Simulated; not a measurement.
Time series of an NVE run of PbTiO3 (tetragonal perovskite), cell Ti18Pb18O54, begun in the crystal structure [in the run: it stayed crystalline; density 7.00 g/cm³, volume +14 % from the start crystal's; cell edges -1, -1, +17 % from the start crystal's; besides heat or pressure, so large a change may be the level's miss, or another phase or state]. Level of theory: PBE (plane waves, PAW). Free energies are counted from the first row's. On the run's last frame a denser k-mesh moved the forces by 0.015 eV/Å rms, the static pressure by -0.11 GPa and the free energy by -4 meV/atom, which is about how far such values are converged.

```
t (fs)  F − F0 (eV)  E_kin (eV)  P (GPa)  gap at the supercell's Γ (eV)
------  -----------  ----------  -------  -----------------------------
0.0           0.000       3.519    -1.03                           2.24
37.5         -0.295       3.812    -0.56                           2.33
75.0         -0.418       3.936     0.24                           2.36
112.5         0.279       3.241     0.86                           2.34
150.0        -0.355       3.872    -0.12                           2.30
187.5         0.053       3.466    -0.32                           2.40
225.0         0.117       3.403    -0.88                           2.34
262.5        -0.046       3.564    -0.65                           2.40
300.0         0.237       3.282     0.18                           2.32
337.5        -0.141       3.659     0.35                           2.40
375.0         0.043       3.475     0.04                           2.39
412.5        -0.292       3.812    -0.53                           2.46
450.0         0.017       3.502    -0.90                           2.31
487.5        -0.233       3.751    -0.17                           2.32
525.0         0.020       3.498     0.50                           2.38
562.5         0.019       3.499     0.06                           2.24
600.0        -0.045       3.564    -0.43                           2.33
637.5        -0.117       3.636    -0.85                           2.35
675.0         0.320       3.199    -0.32                           2.38
712.5         0.025       3.494    -0.24                           2.40
750.0        -0.194       3.712     0.31                           2.37
787.5        -0.478       3.996     0.43                           2.40
825.0        -0.073       3.592    -0.39                           2.40
862.5         0.301       3.218    -0.43                           2.33
900.0         0.022       3.497    -0.59                           2.30
937.5        -0.068       3.586    -0.43                           2.36
975.0         0.279       3.239     0.85                           2.38
1012.5       -0.155       3.673     0.34                           2.38
1050.0       -0.291       3.811    -0.53                           2.42
1087.5       -0.291       3.809    -0.97                           2.32
1125.0        0.077       3.442     0.06                           2.38
1162.5        0.037       3.482     0.49                           2.31
1200.0       -0.402       3.919     0.23                           2.37
1237.5       -0.117       3.636    -0.59                           2.34
1275.0        0.086       3.433    -0.46                           2.36
1312.5        0.231       3.287    -0.12                           2.39
1350.0       -0.067       3.585     0.10                           2.31
1387.5       -0.048       3.566     0.32                           2.27
1425.0       -0.323       3.841    -0.20                           2.31
1462.5       -0.100       3.618    -0.36                           2.52
1500.0       -0.162       3.680    -0.63                           2.39
1537.5       -0.026       3.545     0.05                           2.31
1575.0       -0.113       3.631     0.31                           2.29
1612.5        0.020       3.497    -0.22                           2.38
1650.0        0.021       3.497    -0.67                           2.52
1687.5        0.147       3.371    -0.50                           2.38
1725.0       -0.156       3.674    -0.39                           2.35
1762.5        0.001       3.519     0.38                           2.26
```

**Question.** Estimate the mean temperature and pressure of the run and judge its energy conservation.

**Answer.** With 3N − 3 = 267 degrees of freedom, T = 2⟨E_kin⟩/((3N − 3)k_B) = 309 ± 1 K over all steps; mean pressure -0.15 ± 0.02 GPa; F + E_kin drifts by 0.00 meV/atom per ps, negligible against the kinetic energy of 40 meV/atom. The gap at the supercell's Γ point averages 2.36 eV.
